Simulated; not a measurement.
Input:

```yaml
crystal:
  lattice:
    - [3.67500, 0.00000, 0.00000]
    - [-1.83750, 3.18264, 0.00000]
    - [0.00000, 0.00000, 5.90403]
  atoms:
    - { symbol: K, position: [0.33333, 0.66667, 0.25000] }
    - { symbol: K, position: [0.66667, 0.33333, 0.75000] }
```

The numbers are results of PBEsol, DFPT electron-phonon coupling, linearised Boltzmann equation (plane waves, PAW, scalar-relativistic), not measurements. Condition of this run: hydrostatic pressure 10 GPa (the target of the relaxation). How the cell was made: relaxed with this functional, without spin-orbit coupling, then loaded as said.

### Question
Estimate the phonon-limited resistivity at 250 K, by direction if it differs.

### Answer
4.7 μΩ·cm.

A metal at this level (no band gap). Only scattering by harmonic phonons is included (no impurities, grain boundaries, electron-electron scattering or thermal expansion). Spin-orbit coupling is left out. The run warned that the eigensolver left some states short of its tolerance. Halving the electron mesh (28x28x16) moves the resistivity by up to 6 % at 250 K. Smearing 0.20 eV; phonons on a 4x4x3 q mesh, which this run doesn't test.

K under load (space group P6_3/mmc) is not the form stable at room temperature and pressure; it is a metastable, high-pressure, high- or low-temperature or hypothetical form.
